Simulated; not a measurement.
**W: response to strain**

Start from W in the bcc (W type) structure (space group Im-3m, No. 229; a = 3.184 Å). Axes: x, y, z lie along the cube axes.

Strains are applied to the cell and any free atomic positions relax; under biaxial strain the out-of-plane vector relaxes too; under stress the whole cell relaxes.

Level of theory: Kohn–Sham DFT with the PBE functional, run with PAW and 420 eV plane waves, spin-orbit coupling left out.

Notes on the quantities. energy relative to the base: free energy F; pressure: mean of the normal stresses, compression positive.

```csv
change,energy relative to the base,shortest interatomic distance,pressure,space group
base,0 meV/atom,2.757 Å,0.0 GPa,Im-3m (No. 229)
"biaxial strain −2.27 %, plane normal [001], relaxed out of plane",+32 meV/atom,2.732 Å,9.3 GPa,I4/mmm (No. 139)
"biaxial strain +1.11 %, plane normal [110], relaxed out of plane",+6.6 meV/atom,2.751 Å,-3.8 GPa,Fmmm (No. 69)
isotropic strain −1.28 %,+24 meV/atom,2.722 Å,12.8 GPa,Im-3m (No. 229)
"uniaxial stress, 5 GPa compression along z",+2.8 meV/atom,2.752 Å,–,I4/mmm (No. 139)
tensor shear ε_xz = +0.86 %,+2.2 meV/atom,2.741 Å,0.1 GPa,Fmmm (No. 69)
```

Without a gap, meshes like the base's 20×20×20 leave anisotropic stresses uncertain by several tenths of a GPa, and small strain energies with them. Stability under load was not tested beyond the relaxation. All final runs are without spin polarisation.
